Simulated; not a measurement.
We look at the formation energy of BeS (zinc blende, F-43m) from the elements. Reaction: S (Fddd) + Be (hcp) → BeS (zinc blende). The sign is products less reactants. The value is per atom of the solid.

BeS (zinc blende, F-43m), 2 atoms in the cell. Conventional cell: a = b = c = 4.816 Å, α = β = γ = 90.00°.

The program with PAW potentials; structures come from PBE+D3(BJ) relaxations, nuclei static, no net charge. The program runs with its PAW set soft_1. Other levels take these structures. The lattices are those relaxed with PBE+D3(BJ), so at other levels the solids can be strained, which adds to the spread. Larger cells are relaxed from a start prepared with the learned potential CHGNet, on a coarser mesh till forces fall under 0.03 eV/Å, which some starts already meet. A dispersion term (D3(BJ), or D4 for r2SCAN) was computed beside these levels and is taken off wherever the name lacks it. Space groups of crystals are read within 0.01 Å.

Measured enthalpy at 298 K, from tabulated formation enthalpies: -1.21 eV/atom (as tabulated in Zhang and co-workers, 2018, doi:10.1038/s41524-018-0065-z). It holds thermal and zero-point parts that the computed values lack, which would shift all levels alike, taken here as about 0.04 eV/atom at most.

Question: Give the error of each level (LDA, PBEsol, r2SCAN) against measurement.

Answer: 
```
Level   computed (eV/atom)  computed less measured
------  ------------------  ----------------------
r2SCAN               -1.23                   -0.02
LDA                  -1.15                    0.06
PBEsol               -1.11                    0.10
```

r2SCAN comes closest as the numbers stand, but a common shift within 0.04 eV/atom could hand that to LDA; PBEsol misses by 0.10 eV/atom.
